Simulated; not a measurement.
# PBE against PBEsol: BeTe, biaxial strain +1.02 %, plane normal [001], relaxed out of plane

Start from BeTe in the zinc blende structure (space group F-43m, No. 216; a = 5.664 Å). Axes: x, y, z lie along the cube axes.

(Cell as relaxed with PBE.)

Levels (PAW): PBE (420 eV, no SOC); PBEsol (420 eV, scalar-relativistic without spin-orbit coupling).

Each level relaxes its own structure.

```
base                      PBE    PBEsol
-------------------  --------  --------
volume per atom      22.71 Å³  22.00 Å³
lattice parameter a   5.664 Å   5.604 Å
band gap              2.03 eV   1.84 eV
```

Perturbation: tensile biaxial strain of 1.02 % in the plane normal to [001], as in epitaxy on a mismatched substrate; the out-of-plane cell vector and the atoms relax.

| quantity | PBE | PBEsol |
|---|---|---|
| ratio −ε⊥/ε∥ | 0.76 | 0.81 |
| electron mass | 2.1 mₑ along k, 0.27 mₑ across (at X) | 1.5 mₑ along k, 0.26 mₑ across (at X) |
| hole mass | 0.20 mₑ out of plane, 0.35 mₑ in plane (at Γ) | 0.20 mₑ out of plane, 0.33 mₑ in plane (at Γ) |

PBE's ratio −ε⊥/ε∥ lies 0.05 below PBEsol's. Neither level is exact; PBEsol is the comparison here, not a measurement.

Spin-orbit coupling, missing from the scalar runs, can matter with Te. Masses are band curvatures over ±0.01 Å⁻¹ around the edge. Along k means along the line from Γ to the band edge. No phonon test of stability was made.
